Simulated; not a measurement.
Consider WS2 in the 2H-MoS2 type structure (space group P6_3/mmc, No. 194; layered, stacked along the Cartesian z axis).

```xyz
6
Lattice="3.1700 0.0000 0.0000 -1.5850 2.7453 0.0000 0.0000 0.0000 12.4918" Properties=species:S:1:pos:R:3 pbc="T T T"
W      0.0000     1.8302     3.1229
W      1.5850     0.9151     9.3688
S      0.0000     1.8302     7.8061
S      1.5850     0.9151     1.5602
S      1.5850     0.9151     4.6857
S      0.0000     1.8302    10.9316
```

Method: r2SCAN+rVV10/PAW, no spin-orbit coupling.

One change was made to it. Results:

The lattice parameter a rises by 0.1565 bohr, from 5.990 bohr to 6.147 bohr; the band gap goes from 1.13 eV to zero; the c/a ratio shrinks by 1.1034 (3.941 → 2.837).

**Question.** Name the change that was made.
A) W → I
B) S → P
C) S → C

**Answer.** C, S → C. For comparison, the lattice parameter a in the other runs: W → I gives 6.749 bohr; S → P gives 5.793 bohr.

Spin-orbit coupling, missing from the scalar runs, can matter with W. Stability against distortions was not tested. As relaxed here, WC2, S2I and WP2 are hypothetical phases, not in the database extracts checked. The final runs are not spin-polarised. WC2 and S2I changed shape or bonding markedly on relaxing and may have left the parent's structure type: WC2 has C–C pairs at 1.70 Å, and S2I has S–S contacts of 2.52 Å. WC2 and WP2 are metallic in these runs; magnetic states were not tried.
